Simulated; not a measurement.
The reference is CsCl in the CsCl type structure (space group Pm-3m, No. 221; a = 4.205 Å). Axes: x, y, z lie along the cube axes.

All numbers come from plane-wave PAW DFT at the PBE level (unnamed code 420 eV), no SOC.

For the base:

| Quantity | Result |
|---|---|
| Electron mass | 0.36 mₑ (at Γ) |
| Valence-band top at Γ | 0.00, 0.00, 0.00 eV |
| Band gap | 5.01 eV |

Modification: biaxial strain −0.56 %, plane normal [001], relaxed out of plane (Cartesian); in-plane vectors clamped, the third vector and the atoms free.

Q: Estimate the effect on the electron mass, in-plane stress, out-of-plane strain, valence-band top at Γ and band gap.

A: The electron mass stays 0.36 mₑ (at Γ); the mean in-plane stress (compression positive) is +0.2 GPa; the out-of-plane strain is +0.22 %; the valence-band top at Γ (three highest levels, from the VBM) goes from 0.00, 0.00, 0.00 eV to 0.00, 0.00, -0.02 eV; the band gap increases by 0.03 eV to 5.04 eV.

Masses are band curvatures over ±0.01 Å⁻¹ around the edge. No phonon test of stability was made.
